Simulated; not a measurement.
Consider this model of liquid or glassy (it is in mid-quench) In30O45. The frame is taken from the quench, at a set temperature of 1740 K (mean kinetic temperature of the ramp that ends there 1855 K), run with the CHGNet potential and a short-range wall. O atoms were pushed apart under 1.9 Å during the dynamics, to hinder bonds among them. The volume is set by the preparation, not predicted. It is a model cell: composition and starting density were chosen by hand, and all elements were melted together. Levels lie close to the Fermi energy in this frame, and no moments were tried. The stretch lasted under a few ps.

```yaml
crystal:
  lattice:
    - [10.20964, 0.00000, 0.00000]
    - [0.00000, 10.20964, 0.00000]
    - [0.00000, 0.00000, 10.20964]
  atoms:
    - { symbol: In, position: [0.51921, 0.97680, 0.00540] }
    - { symbol: In, position: [0.19659, 0.92732, 0.08850] }
    - { symbol: In, position: [0.57271, 0.74961, 0.42702] }
    - { symbol: In, position: [0.46933, 0.00377, 0.67130] }
    - { symbol: In, position: [0.94929, 0.44549, 0.74832] }
    - { symbol: In, position: [0.88746, 0.18692, 0.63096] }
    - { symbol: In, position: [0.78699, 0.85068, 0.79775] }
    - { symbol: In, position: [0.38812, 0.34231, 0.43301] }
    - { symbol: In, position: [0.32782, 0.97147, 0.40671] }
    - { symbol: In, position: [0.67604, 0.57334, 0.94552] }
    - { symbol: In, position: [0.37056, 0.57791, 0.84680] }
    - { symbol: In, position: [0.05490, 0.70869, 0.26388] }
    - { symbol: In, position: [0.73191, 0.50972, 0.30529] }
    - { symbol: In, position: [0.44063, 0.66948, 0.15125] }
    - { symbol: In, position: [0.68611, 0.20686, 0.88002] }
    - { symbol: In, position: [0.63868, 0.08598, 0.32404] }
    - { symbol: In, position: [0.22724, 0.27086, 0.66171] }
    - { symbol: In, position: [0.96309, 0.97433, 0.43310] }
    - { symbol: In, position: [0.62392, 0.43315, 0.61777] }
    - { symbol: In, position: [0.02977, 0.66851, 0.96168] }
    - { symbol: In, position: [0.89185, 0.71724, 0.56698] }
    - { symbol: In, position: [0.01266, 0.39491, 0.44859] }
    - { symbol: In, position: [0.24163, 0.62175, 0.53519] }
    - { symbol: In, position: [0.78177, 0.83974, 0.16003] }
    - { symbol: In, position: [0.18134, 0.88218, 0.74659] }
    - { symbol: In, position: [0.02569, 0.14587, 0.94079] }
    - { symbol: In, position: [0.51603, 0.32900, 0.17742] }
    - { symbol: In, position: [0.94076, 0.41097, 0.08260] }
    - { symbol: In, position: [0.10960, 0.17920, 0.23758] }
    - { symbol: In, position: [0.34139, 0.26575, 0.92438] }
    - { symbol: O, position: [0.32487, 0.15692, 0.51634] }
    - { symbol: O, position: [0.56575, 0.48443, 0.79723] }
    - { symbol: O, position: [0.38794, 0.47254, 0.09676] }
    - { symbol: O, position: [0.18807, 0.79117, 0.38827] }
    - { symbol: O, position: [0.69058, 0.44716, 0.10490] }
    - { symbol: O, position: [0.33925, 0.10797, 0.79519] }
    - { symbol: O, position: [0.21906, 0.66751, 0.75433] }
    - { symbol: O, position: [0.70476, 0.60383, 0.50785] }
    - { symbol: O, position: [0.17762, 0.69135, 0.08130] }
    - { symbol: O, position: [0.92480, 0.19075, 0.13187] }
    - { symbol: O, position: [0.72710, 0.85711, 0.61638] }
    - { symbol: O, position: [0.67976, 0.01759, 0.15423] }
    - { symbol: O, position: [0.85052, 0.79929, 0.34190] }
    - { symbol: O, position: [0.28547, 0.39968, 0.80998] }
    - { symbol: O, position: [0.51350, 0.93586, 0.47880] }
    - { symbol: O, position: [0.30771, 0.89148, 0.61065] }
    - { symbol: O, position: [0.41534, 0.51312, 0.55275] }
    - { symbol: O, position: [0.99667, 0.90029, 0.16149] }
    - { symbol: O, position: [0.61689, 0.21664, 0.68495] }
    - { symbol: O, position: [0.20051, 0.15332, 0.03862] }
    - { symbol: O, position: [0.04785, 0.22967, 0.76288] }
    - { symbol: O, position: [0.99044, 0.89413, 0.65681] }
    - { symbol: O, position: [0.02508, 0.61843, 0.43968] }
    - { symbol: O, position: [0.06982, 0.46658, 0.93611] }
    - { symbol: O, position: [0.59088, 0.34428, 0.40687] }
    - { symbol: O, position: [0.81214, 0.39242, 0.89235] }
    - { symbol: O, position: [0.13706, 0.01541, 0.35018] }
    - { symbol: O, position: [0.91842, 0.62468, 0.12113] }
    - { symbol: O, position: [0.84715, 0.38164, 0.59407] }
    - { symbol: O, position: [0.50518, 0.67012, 0.95948] }
    - { symbol: O, position: [0.63915, 0.70843, 0.24628] }
    - { symbol: O, position: [0.10200, 0.95108, 0.91597] }
    - { symbol: O, position: [0.77169, 0.08762, 0.47530] }
    - { symbol: O, position: [0.52993, 0.20719, 0.98428] }
    - { symbol: O, position: [0.43070, 0.62370, 0.33754] }
    - { symbol: O, position: [0.12795, 0.44436, 0.59730] }
    - { symbol: O, position: [0.40250, 0.90414, 0.17008] }
    - { symbol: O, position: [0.74614, 0.78549, 0.97482] }
    - { symbol: O, position: [0.91609, 0.41429, 0.28528] }
    - { symbol: O, position: [0.44864, 0.14478, 0.26872] }
    - { symbol: O, position: [0.84311, 0.09667, 0.81749] }
    - { symbol: O, position: [0.21656, 0.33458, 0.30654] }
    - { symbol: O, position: [0.91818, 0.66740, 0.78982] }
    - { symbol: O, position: [0.97475, 0.19231, 0.45461] }
    - { symbol: O, position: [0.58897, 0.95623, 0.82351] }
```

All values below come from PBE, scalar-relativistic without spin-orbit coupling (plane waves to 420 eV, PAW). Sampling: the zone centre alone; Fermi-Dirac width 0.1 eV; no spin polarisation. One k-point is coarse where levels lie close to the Fermi energy, as here: forces can move by some tenths of an eV/Å on a denser mesh.

Task: What static pressure (without the ions' kinetic part) does the frame have on this sampling and cutoff?

Result: 5.30 GPa

Task: Which atoms bear the largest forces, and how large is the r.m.s. force component?

Result: In5 (4.09 eV/Å along [0.58, 0.33, 0.75]), In16 (3.84 eV/Å along [-0.24, 0.30, 0.92]), In6 (3.80 eV/Å along [-0.66, -0.66, 0.37]), In30 (3.76 eV/Å along [0.24, -0.52, 0.82]), In15 (3.48 eV/Å along [0.64, 0.33, -0.70]), O39 (3.42 eV/Å along [0.76, 0.53, 0.39]), O64 (3.34 eV/Å along [-0.58, -0.09, 0.81]), O42 (3.17 eV/Å along [0.05, -0.37, -0.93]). The r.m.s. component is 1.17 eV/Å.
